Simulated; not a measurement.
W: point defects

Start from an 8-atom supercell of W in the bcc (W type) structure (space group Im-3m, No. 229; a = 3.154 Å) at its relaxed geometry.

One neutral defect a cell, atoms relaxed at fixed cell.

Computed with DFT with PBEsol, PAW potentials and a 420 eV plane-wave cutoff, no spin-orbit coupling.

```tsv
case	largest displacement of a host atom from its site in the perfect cell	pressure
perfect supercell	–	-0.3 GPa
Li interstitial (started 1.58 Å from the nearest host atom)	0.35 Å	25.7 GPa
Ir on a W site	0.06 Å	-2.6 GPa
W interstitial (started 1.66 Å from the nearest host atom)	1.61 Å	80.9 GPa
I on a W site	0.06 Å	…
H interstitial (started 1.58 Å from the nearest host atom)	0.05 Å	6.9 GPa
```

Problem. What belongs in the blanks?

Solution. 
- I on a W site, pressure: 11.2 GPa

In so small a cell the defect repeats every few ångströms: this is an ordered compound, not a dilute defect. All final runs are without spin polarisation.
